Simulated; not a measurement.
A periodic model of liquid or glassy (it is in mid-quench) Si40P4O90: The frame is taken from the quench, at a set temperature of 1350 K (mean kinetic temperature of the ramp that ends there 1435 K), run with the CHGNet potential and a short-range wall. O atoms were pushed apart under 1.9 Å during the dynamics, to hinder bonds among them. The volume is set by the preparation, not predicted. It is a model cell: composition and starting density were chosen by hand, and all elements were melted together. The stretch lasted under a few ps.

```xyz
134
Lattice="12.7203 0.0000 0.0000 0.0000 12.7203 0.0000 0.0000 0.0000 12.7203" Properties=species:S:1:pos:R:3 pbc="T T T"
Si    10.3850     0.1405     0.8549
Si     6.8176    11.7198     7.4571
Si     1.3178    10.3653     2.6495
Si     6.4149     1.5544     9.2002
Si     5.6300     3.6275     3.2973
Si     6.3142    11.5087    10.4154
Si     0.5485    12.1592     0.1662
Si     9.7092    11.7022     3.5835
Si     9.3441    11.4777     6.4097
Si     9.9513     8.3983     3.1988
Si     6.1209     5.0393     0.4560
Si     2.3253     1.9202     8.2245
Si     4.8937     2.9088     7.1903
Si     7.7258     6.4969     2.5353
Si     0.9059     9.6840    11.1993
Si    10.2161     8.2979     6.2343
Si    11.7217    10.9504     7.6473
Si     8.5121     3.9317     3.8019
Si     9.7304     4.3447     6.2622
Si     1.0505     1.6703    10.8184
Si     3.8778     7.3034     0.5331
Si     0.2830     7.3755     2.7410
Si     5.3314     6.5010     4.5280
Si     5.1387     1.1507     4.5186
Si     7.1195    12.4527     2.6322
Si     9.4055     8.1819    11.4532
Si     8.3059     2.2182     1.1332
Si    12.2493     5.4993     7.8028
Si     8.5509     7.1492     8.8170
Si     8.3029    10.7663     0.1693
Si    11.8684     8.4255     9.4177
Si     1.2733    10.7821     5.5415
Si     7.5684     3.4115    11.3259
Si     0.0236     4.6165    10.5416
Si     6.7905     5.5938     7.1025
Si    12.4612     0.8188     8.4449
Si     3.6607    12.3484     6.5419
Si     9.8248     5.4808    10.9883
Si     0.5494     7.0907     5.6946
Si     4.0245     9.9281    11.7630
P     10.2988     1.5029     6.5809
P      4.2145     9.8976     1.9609
P      0.9624     6.8187     0.0836
P      3.0377     8.4394     5.6464
O      9.3562     5.8462     9.4728
O      8.6061     5.5203     3.4528
O      7.5213     2.7188     9.9464
O      5.8487     3.9886     1.7396
O     10.2181    11.5125     7.9712
O      8.1239    12.1879     3.7887
O      9.6636    11.7121    12.4844
O      9.9488     9.8342     6.1363
O      9.8642     1.8526     0.6393
O     11.0197     1.1048     7.8125
O      0.7492     3.2603    11.3931
O      8.6436     7.8162     2.2802
O      4.9062     2.1663     3.2399
O      6.7400     0.7578     7.7754
O      9.2658     2.8699     6.9564
O     11.9381     6.9050     8.7815
O      2.3813    10.0911    11.1995
O      2.2200    11.7910     6.2310
O      9.0875     9.1871    12.6035
O      8.2386     5.0924     6.5100
O      5.7085     4.3739     7.0669
O      0.4428     4.6897     8.8540
O     11.9777     0.2270     0.5279
O      0.5332     8.8504     9.9250
O      1.3921     0.3802    11.8606
O      0.4710     5.4925     6.3931
O      7.0522    11.2235     8.9398
O      9.4645     7.7121     7.6207
O      5.9661    12.4835     3.9441
O     12.6197    10.7676     6.3077
O      4.9876     6.2579     0.5217
O      7.3505     1.0900     1.8567
O      9.9439     6.7130    12.0559
O      0.8657     5.7785    11.5508
O      7.4471     2.5365    12.6548
O      3.8619     9.2911     6.4161
O      0.7299     1.7720     7.5750
O      6.3106     6.4622     5.8087
O      4.7718     4.7613     4.1883
O     10.8462     8.6830    10.6596
O      8.9071     0.4970     6.4654
O      7.1136    11.0926    11.8062
O      0.5920     6.7066     4.1540
O      9.7624    10.0782     3.1886
O      5.3735     9.6295     2.8856
O      8.7745     4.4441    11.4224
O     10.5053    12.6448     2.4537
O      7.0711     6.4925     8.3785
O     11.5026     9.4139     8.1569
O      2.3231     1.8178     9.8815
O      8.3808     3.2897     2.2514
O      7.4288     5.7100     1.0837
O      5.1148    11.5610     7.0937
O      3.4009     8.4176     1.6205
O      6.4043     6.9176     3.2529
O      1.2599    11.2663     1.2866
O      0.7719    11.3559     3.9116
O     11.1770     4.4866    10.6654
O     11.8935     7.8703     6.0752
O     11.1618     1.7523     5.3092
O      2.4137     6.4580     0.5305
O      4.9340    10.6706    10.5823
O      3.1741     3.0401     7.3046
O      9.8037     3.7073     4.6841
O      3.7278     0.4362     5.1890
O      4.4245     8.2414    11.8433
O     12.6018    12.0022     8.4283
O      6.0664     4.2180    11.7080
O      7.4841    11.1188     1.5460
O     12.6827    10.8520    11.7939
O     11.4007     7.9567     2.8227
O      3.8144     7.3936     4.6862
O      9.5131     7.7745     4.8455
O      5.1615     2.6046     8.6521
O     10.8506     4.9301     7.0702
O      0.1728     6.2884     1.4540
O      0.6677     8.2834    12.5238
O     12.4495     1.0999    10.0703
O      5.4234     1.8614     6.0406
O     10.2855    11.8129     5.1043
O      5.9066     0.4847    10.3243
O      7.0472     3.1518     4.3754
O      2.2095     9.4444     4.9535
O      4.1990    10.7297     0.5411
O      8.3155     7.8278    10.3468
O      1.9585     7.5917     6.3145
O      2.9738    10.4291     2.7225
O      7.8119    10.8651     6.2495
O      0.9713     8.7814     2.3972
O      3.4058     0.6044     7.9094
```

The numbers are results of PBE, scalar-relativistic without spin-orbit coupling (plane waves to 420 eV, PAW), not measurements. Sampling: the zone centre alone; Fermi-Dirac width 0.1 eV; no spin polarisation.

**Question.** What static pressure (without the ions' kinetic part) does the frame have on this sampling and cutoff?

**Answer.** -0.71 GPa

**Question.** List the forces that the calculation returns.

**Answer.** 
```csv
atom,Fx,Fy,Fz
Si1,0.00,2.30,-1.45
Si2,-3.24,2.19,-3.35
Si3,1.04,2.08,1.00
Si4,-0.66,1.30,-1.78
Si5,1.10,-0.07,2.00
Si6,0.19,1.88,-0.55
Si7,-0.27,-2.23,-3.31
Si8,-0.04,-0.78,1.79
Si9,1.39,-0.21,0.62
Si10,-4.37,1.11,2.88
Si11,-1.30,-1.39,0.69
Si12,2.73,-1.47,-2.74
Si13,-1.39,1.88,-3.85
Si14,2.03,-0.13,-1.81
Si15,-2.56,0.04,2.98
Si16,-0.07,0.51,-0.69
Si17,-2.43,-2.12,0.01
Si18,-2.68,-1.60,-1.94
Si19,-6.56,-4.68,-1.40
Si20,-1.01,0.51,2.51
Si21,-1.05,2.58,-2.55
Si22,-4.21,1.37,-0.13
Si23,-0.22,-2.00,-0.93
Si24,-1.38,-2.04,1.85
Si25,-1.35,-1.60,1.04
Si26,3.37,-0.62,-1.04
Si27,2.95,-2.34,2.97
Si28,-0.22,1.62,-1.93
Si29,-0.26,-2.41,1.24
Si30,1.00,-0.24,-0.97
Si31,-4.31,-0.86,-3.02
Si32,-0.96,0.57,-4.36
Si33,-2.58,2.00,1.50
Si34,3.12,-2.12,0.84
Si35,0.12,-2.51,-2.93
Si36,-0.46,2.17,1.10
Si37,3.84,1.08,3.78
Si38,1.68,-0.08,-2.09
Si39,-2.43,-3.68,2.57
Si40,-0.31,-0.87,-1.89
P41,-5.50,2.58,-6.62
P42,-0.86,-1.98,2.06
P43,-0.05,-3.01,-0.39
P44,3.86,-2.71,-0.02
O45,0.53,0.56,-0.65
O46,-0.45,-0.49,0.40
O47,-1.31,-3.02,-2.94
O48,-1.04,0.46,-0.57
O49,-0.95,-0.02,-2.57
O50,5.03,-0.98,0.39
O51,-0.50,1.25,2.80
O52,0.53,0.18,0.87
O53,-0.44,-3.63,0.42
O54,0.58,0.50,3.02
O55,-0.76,-0.01,-1.82
O56,1.65,0.46,0.54
O57,-0.59,-0.35,1.10
O58,1.11,-1.20,1.71
O59,2.97,-1.62,0.11
O60,0.37,-1.18,-0.62
O61,5.39,0.26,1.08
O62,-0.96,-1.44,1.28
O63,-2.38,3.19,1.57
O64,1.72,-0.04,-0.11
O65,-0.35,0.13,0.29
O66,-0.28,-1.15,3.34
O67,-1.39,0.84,0.11
O68,3.50,0.44,0.42
O69,0.66,1.42,0.52
O70,-0.71,2.92,1.19
O71,0.14,-1.72,3.36
O72,-0.32,-0.03,-0.18
O73,-1.85,2.39,-1.83
O74,-0.11,-1.03,-0.47
O75,1.70,-2.56,0.34
O76,-0.13,-0.72,-0.59
O77,0.04,-0.16,-0.36
O78,-1.55,1.55,0.76
O79,-1.34,-0.01,-3.47
O80,3.65,0.89,3.78
O81,2.46,0.02,1.50
O82,-1.57,1.58,-0.70
O83,1.20,2.66,-0.50
O84,-1.10,-0.59,0.15
O85,3.13,0.30,0.77
O86,0.38,0.01,-1.56
O87,1.02,-0.09,-1.94
O88,0.59,-0.92,-0.78
O89,-1.15,1.04,-2.43
O90,-1.55,-1.85,1.70
O91,-1.47,-1.43,0.81
O92,0.64,1.65,1.27
O93,1.37,-0.82,1.68
O94,0.66,0.68,-1.71
O95,1.82,1.99,2.07
O96,1.25,1.75,-0.14
O97,0.19,0.55,-0.93
O98,2.31,0.71,-0.44
O99,-4.43,0.24,2.30
O100,-0.71,0.28,-0.06
O101,1.07,-2.98,0.37
O102,-1.10,1.59,1.05
O103,-0.14,-0.08,-0.06
O104,-1.54,-1.06,3.62
O105,0.76,0.65,-0.66
O106,-1.40,-0.87,1.18
O107,-0.14,0.26,0.31
O108,0.85,1.78,1.25
O109,1.79,1.20,-3.39
O110,-1.97,1.77,1.71
O111,2.41,-1.95,0.98
O112,1.28,1.84,0.97
O113,0.17,0.73,0.20
O114,0.90,0.27,0.41
O115,2.13,-1.27,-0.60
O116,1.35,-0.73,-0.48
O117,1.15,-0.01,-2.13
O118,3.18,-2.97,5.97
O119,4.45,2.65,3.12
O120,1.18,1.40,-1.75
O121,0.25,0.08,-1.09
O122,-0.17,0.96,-0.87
O123,0.01,1.17,-1.36
O124,0.83,0.76,-2.60
O125,0.92,-2.02,0.82
O126,0.07,2.90,-2.50
O127,-5.63,3.49,-3.72
O128,0.43,-1.58,0.01
O129,-1.46,1.47,-1.90
O130,-1.17,-1.38,1.41
O131,0.80,0.88,0.47
O132,-2.77,2.54,3.55
O133,0.36,0.79,0.37
O134,-1.76,-0.15,-0.61
```
(forces in eV/Å)
